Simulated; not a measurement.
Input and output of a self-consistent single point for the (110) slab of Re (cut from a parent of space group no. 194; 16 atoms in the cell).

Method of the run: RPBE, PAW files made with PBE (plane waves).

```xyz
16
Lattice="4.3828 0.0000 0.0000 0.0000 4.6925 0.0000 0.0000 0.0000 25.6787" Properties=species:S:1:pos:R:3 pbc="T T T"
Re     3.2871     1.0702     8.0000
Re     1.0957     2.6344     8.0000
Re     3.2871     3.4165     9.3827
Re     1.0957     0.2881     9.3827
Re     3.2871     1.0702    10.7654
Re     1.0957     2.6344    10.7654
Re     3.2871     3.4165    12.1480
Re     1.0957     0.2881    12.1480
Re     3.2871     1.0702    13.5307
Re     1.0957     2.6344    13.5307
Re     3.2871     3.4165    14.9134
Re     1.0957     0.2881    14.9134
Re     3.2871     1.0702    16.2960
Re     1.0957     2.6344    16.2960
Re     3.2871     3.4165    17.6787
Re     1.0957     0.2881    17.6787
```

Reference input (self-consistent single point, DFT, revPBE, plane waves, PAW files made with PBE): basis.ecutwfc = 420 eV; kpoints.mp_grid.grid = 5 5 1; hamiltonian.xc = revpbe; hamiltonian.pseudopotentials = {kind: paw} (the program's default PAW files); scf.occupations.method = methfessel_paxton; scf.occupations.width = 0.136 eV; efield.axis = 3; efield.dipole_correction = true. This run's input differs from it in these lines:

Input:
```diff
@@ -29,3 +29,3 @@
 hamiltonian:
-  xc: revpbe
+  xc: rpbe
   pseudopotentials:
```

Log, with long lists cut:

```
SCF iter   1: F=—  HF=-174116.715172 eV  |F-HF|=—  |Δ(HF+E_count)|=         —  Δρ=5.38e-2  dr2=1.71e2  ethr=3.10e-3  p=0.000 e·Å  D=1.38e-9 V/Å  ΔV_dip=-0.00 eV  dr2_dipole=4.92e-7  V_vac-E_F(+/−)=7.12/7.12 eV  ⟨swp⟩=9.2  Hψ=6314  notcnv=0
all-band conjugate gradients solve this SCF's bands
efield: sawtooth ramp at fractional position 0.9500 (placed from the atoms, in the widest stretch of the axis that holds none …
   [... lines left out ...]
SCF iter  11: F=—  HF=-174107.544747 eV  |F-HF|=—  |Δ(HF+E_count)|=   1.18e-6  S|Δr|=    0.00e0  Δρ=4.56e-6  dr2=1.68e-7  ethr=7.86e-10  p=0.000 e·Å  D=2.47e-6 V/Å  ΔV_dip=-0.00 eV  dr2_dipole=4.07e-13  V_vac-E_F(+/−)=4.38/4.38 eV  ⟨swp⟩=3.0  [...]
SCF iter  12: F=-174107.544747 eV  HF=-174107.544747 eV  |F-HF|=2.60e-8  |Δ(HF+E_count)|=   2.23e-7  S|Δr|=    0.00e0  Δρ=1.33e-6  dr2=2.08e-8  ethr=4.17e-11  p=0.000 e·Å  D=2.48e-6 V/Å  ΔV_dip=-0.00 eV  dr2_dipole=8.50e-14  V_vac-E_F(+/−)=4.38/4.38 [...]
SCF 1 converged in 12 iterations: F = -174107.544747 eV  dr2 = 2.08e-8
Stability not checked (fill_not_monotonic)
Free energy (F): -174107.544747 eV
Internal energy: -174107.538019 eV  (E = F + TS)
E sigma→0 (E₀):  -174107.543065 eV
Entropy (-TS):   -0.006728 eV (-0.421 meV/atom)
Fermi energy:    8.475403 eV
Dipole field:    D = 0.000003 V/Å  (p = 0.000008 e·Å, saw-weighted, corrected)
Work function:   Φ+ = 4.3753 eV   Φ− = 4.3753 eV
Levels:          The Fermi level and band energies are counted from a zero that moves with the ramp; work functions are not
--- Forces (eV/Å), atoms counted from 1 ---
   [... lines left out ...]
  atom  10  Re     0.00000000     0.24764421     0.18307898
  atom  11  Re     0.00000000     0.08942790     0.63127192
  atom  12  Re     0.00000000    -0.08942790     0.63127192
  atom  13  Re     0.00000000    -1.09446004     1.27253666
  atom  14  Re     0.00000000     1.09446004     1.27253666
  atom  15  Re     0.00000000     1.41605592    -0.72233000
  atom  16  Re     0.00000000    -1.41605592    -0.72233000
```

The run converged in 12 iterations. Against the reference run the largest force hardly changes (1.669 to 1.678 eV/Å).

The starting cell comes from a database of computed structures (which also holds hypothetical and non-ambient phases and stackings), without a prior relaxation at this level. The slab is cut from that crystal, and its faces are unrelaxed. Its lattice was rescaled in the plane by a random factor within 2.5 % of one. Spin polarisation is off. Forces in this geometry exceed 1 eV/Å.

Cost on one core of a shared machine: roughly 40 s.
